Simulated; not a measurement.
Seebeck coefficient (μV/K, mean over directions) of n-type Ga2AsP (R3m) against carrier density, PBEsol, rigid bands run with an electronic-structure code. Computed gap 0.96 eV; densities at which minority carriers matter at this gap, or further valleys turn the trend, are left out. Conductivity mass 0.105 mₑ (harmonic mean over directions), N_c = 7.5e17 cm⁻³ at 300 K.

```csv
electron density,300 K,500 K
1e16 cm⁻³,-591,-759
1e17 cm⁻³,-395,-561
1e18 cm⁻³,-214,-374
3e18 cm⁻³,-156,-300
1e19 cm⁻³,-141,-243
3e19 cm⁻³,-135,___
1e20 cm⁻³,___,-151
3e20 cm⁻³,-66,-109
1e21 cm⁻³,-46,-74
```

### Question
Complete the blanks.

### Answer

- 3e19 cm⁻³, 500 K: -203
- 1e20 cm⁻³, 300 K: -94

Rigid bands with a gap fixed in temperature, one relaxation time for all states, no polarons or phonon drag, and whether or not such doping can be reached. Spin-orbit coupling is left out.

Computed structure, not matched to a measured one here, so possibly hypothetical: Ga2AsP (R3m).
